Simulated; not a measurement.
The reference is AlP in the zinc blende structure (space group F-43m, No. 216).

```xyz
2
Lattice="0.0000 2.7352 2.7352 2.7352 0.0000 2.7352 2.7352 2.7352 0.0000" Properties=species:S:1:pos:R:3 pbc="T T T"
P      1.3676     1.3676     1.3676
Al     0.0000     0.0000     0.0000
```

Levels (PAW, earlier PAW set): PBEsol (420 eV, no SOC); HSE06 (420 eV, no spin-orbit coupling).

Its gap is 1.45 eV with PBEsol and 2.28 eV with HSE06.

It is then changed as follows: N takes the place of P on all its sites; the structure is relaxed again.

With PBEsol the gap becomes 3.19 eV.

### Question
If the HSE06 correction stayed the same, what would the HSE06 gap be, and what does the HSE06 run give?

### Answer
A rigid correction of +0.83 eV gives 4.02 eV. The HSE06 run gives 4.55 eV, so the correction itself changes by +0.53 eV.

Single points use the geometry relaxed with PBEsol. The hybrid gap comes from the SCF mesh plus the semilocal run's edge points and a few special points and is an upper bound. No phonon test of stability was made. This is not the structure that AlN has at room temperature and ambient pressure.
